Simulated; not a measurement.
The structure below was relaxed with plane-wave PAW DFT at the r2SCAN+rVV10 level (unnamed code 500 eV), spin-orbit coupling left out, at pressure 9 GPa.

```yaml
crystal:
  lattice:
    - [3.45557, 0.00000, 0.00000]
    - [-1.72779, 2.99261, 0.00000]
    - [0.00000, 0.00000, 14.36278]
  atoms:
    - { symbol: Ga, position: [0.33333, 0.66667, 0.16757] }
    - { symbol: Ga, position: [0.66667, 0.33333, 0.66757] }
    - { symbol: Ga, position: [0.66667, 0.33333, 0.83243] }
    - { symbol: Ga, position: [0.33333, 0.66667, 0.33243] }
    - { symbol: S, position: [0.33333, 0.66667, 0.59166] }
    - { symbol: S, position: [0.66667, 0.33333, 0.09166] }
    - { symbol: S, position: [0.66667, 0.33333, 0.40834] }
    - { symbol: S, position: [0.33333, 0.66667, 0.90834] }
```

Problem. Find the space group and the Wyckoff positions.

Solution. Space group P6₃/mmc (No. 194); a = 3.456 Å, b = 3.456 Å, c = 14.363 Å, α = 90.00°, β = 90.00°, γ = 120.00°

| atom | site | symmetry | x | y | z |
|---|---|---|---|---|---|
| Ga | 4f | 3m. | 0.3333 | 0.6667 | 0.1676 |
| S | 4f | 3m. | 0.6667 | 0.3333 | 0.0917 |

Problem. Describe the coordination.

Solution. The crystal has 8 atoms in its conventional cell. Conventional cell: a = 3.456 Å, b = 3.456 Å, c = 14.363 Å, α = 90.00°, β = 90.00°, γ = 120.00°. Ga has 3 S at 2.274 Å (trigonal pyramidal). S is surrounded by 3 Ga at 2.274 Å (trigonal pyramidal). (Neighbours: up to the widest gap in distance over summed covalent radii, below 1.35, at either atom; cation-cation and far metal-metal contacts left out.)

Load acts through the strain it causes; cell and atoms are relaxed under it. Whether these cells are dynamically stable was not tested. No other phases were tried under pressure. The cell was made from GaS in the beta-GaS type structure (space group P6_3/mmc, No. 194; layered, stacked along the Cartesian z axis) by this change: pressure 9 GPa.
